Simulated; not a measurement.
A structure of fluorite-type CoSi2 (0 0 1) on silicon (0 0 1), Ga on 1 of 2 substrate sites at each interface (film strained to the substrate, faces as cut) off equilibrium:

```
CELL_PARAMETERS angstrom
      7.73575     0.00000     0.04053
      0.00000     3.86787    -0.02564
     -2.74758    -0.19406    28.34921
ATOMIC_POSITIONS crystal
  Si 0.57067 0.97629 0.08048
  Si 0.04382 0.98277 0.08196
  Ga 0.28712 0.95190 0.03025
  Si 0.79438 0.86808 0.03085
  Si 0.83276 0.48948 0.17671
  Si 0.33384 0.48952 0.17585
  Si 0.56918 0.47994 0.12790
  Si 0.06702 0.48595 0.12894
  Si 0.61282 0.00211 0.27232
  Si 0.11309 0.00183 0.27215
  Si 0.34793 0.99496 0.22404
  Si 0.84713 0.99508 0.22444
  Si 0.89349 0.51571 0.36865
  Si 0.39340 0.51551 0.36829
  Si 0.62775 0.50792 0.32039
  Si 0.12771 0.50767 0.32027
  Si 0.67309 0.03086 0.46486
  Si 0.17626 0.03029 0.46445
  Si 0.40889 0.02157 0.41620
  Si 0.90876 0.02218 0.41689
  Ga 0.95880 0.53783 0.56248
  Si 0.45640 0.56937 0.56049
  Si 0.68517 0.53714 0.51292
  Si 0.19629 0.53686 0.51242
  Co 0.74095 0.75312 0.77916
  Co 0.24396 0.75253 0.77917
  Co 0.96118 0.26017 0.68719
  Co 0.46041 0.23447 0.68342
  Co 0.78549 0.77786 0.95754
  Co 0.28406 0.77954 0.95441
  Co 0.02246 0.26462 0.87007
  Co 0.52277 0.26282 0.86992
  Si 0.47831 0.73915 0.73491
  Si 0.97880 0.74506 0.73607
  Si 0.72658 0.24369 0.73470
  Si 0.23083 0.24359 0.73458
  Si 0.70185 0.15116 0.64463
  Si 0.19647 0.15726 0.64463
  Si 0.45604 0.72368 0.64015
  Si 0.95159 0.74157 0.64357
  Si 0.52651 0.76956 0.91916
  Si 0.02408 0.77128 0.91953
  Si 0.78668 0.27116 0.91986
  Si 0.28665 0.27406 0.91892
  Si 0.75782 0.25864 0.82718
  Si 0.25825 0.25764 0.82726
  Si 0.50786 0.75696 0.82700
  Si 0.00754 0.75960 0.82725
```

Computed with PBE (plane waves to 420 eV, PAW). No spin–orbit coupling; the runs are not spin-polarised. Its k-point mesh 4×7×1, Fermi–Dirac width 0.05 eV.

What forces act on the atoms (eV/Å, in the order given), and what is the pressure?


```tsv
atom	Fx	Fy	Fz
Si1	-0.376	-0.122	-0.411
Si2	0.370	-0.086	-0.456
Ga3	-0.050	0.315	0.750
Si4	-0.243	0.687	1.054
Si5	0.008	0.037	0.113
Si6	0.058	-0.052	0.074
Si7	0.122	0.087	0.042
Si8	-0.175	0.062	0.078
Si9	0.028	0.020	0.058
Si10	0.017	0.014	0.042
Si11	-0.014	0.017	-0.035
Si12	-0.011	-0.015	-0.002
Si13	0.008	0.033	-0.002
Si14	0.020	0.043	0.004
Si15	0.002	-0.010	-0.012
Si16	-0.004	-0.008	0.011
Si17	0.044	0.094	-0.052
Si18	-0.017	0.127	-0.038
Si19	-0.002	-0.083	-0.024
Si20	-0.005	0.019	-0.025
Ga21	0.215	0.379	-0.118
Si22	0.086	0.029	-0.299
Si23	0.090	-0.159	0.317
Si24	-0.032	-0.180	0.316
Co25	0.054	-0.156	0.474
Co26	-0.012	-0.141	0.570
Co27	0.019	-0.711	0.528
Co28	0.066	-0.404	1.024
Co29	0.103	-0.374	0.015
Co30	0.107	-0.213	0.775
Co31	-0.091	-0.035	0.679
Co32	-0.082	-0.039	0.801
Si33	-0.067	-0.093	-0.278
Si34	-0.045	0.131	-0.149
Si35	-0.058	0.202	-0.114
Si36	-0.016	0.196	-0.122
Si37	-0.219	0.634	-0.239
Si38	0.012	0.583	-0.401
Si39	-0.096	-0.281	-0.258
Si40	-0.035	-0.239	-0.550
Si41	0.170	-0.004	-0.618
Si42	-0.218	-0.003	-0.683
Si43	0.131	-0.134	-0.583
Si44	0.129	-0.180	-0.490
Si45	-0.048	-0.042	-0.452
Si46	-0.087	-0.052	-0.534
Si47	0.094	0.088	-0.353
Si48	0.049	0.021	-0.429
```

Pressure: 0.15 GPa.
